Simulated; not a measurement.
Given:

```
CELL_PARAMETERS angstrom
      2.54398     0.00000     0.00000
     -1.27199     2.20315     0.00000
      0.00000     0.00000     4.15917
ATOMIC_POSITIONS crystal
  C  0.33333 0.66667 0.00012
  C  0.66667 0.33333 0.50012
  C  0.33333 0.66667 0.37488
  C  0.66667 0.33333 0.87488
```

Method: PBE, rigid bands (plane waves, PAW, scalar-relativistic). Condition of this run: biaxial stress in the c plane of -22 GPa (compression positive) (the target of the relaxation). How the cell was made: cell and atoms relaxed with PBEsol, then loaded as said.

Q: What conductivity effective mass do dilute electrons have at 300 K?

A: 0.50 (x), 0.50 (y), 0.28 (z) mₑ.

Q: What conductivity effective mass do dilute holes have at 300 K?

A: 0.48 (x), 0.48 (y), 0.66 (z) mₑ.

Q: And the band gap?

A: 3.45 eV at this level; semilocal functionals usually fall short of the measured gap.

Rigid bands, one relaxation time for all states, no polarons. Spin-orbit coupling is left out. Geometry: cell and atoms relaxed with PBEsol.
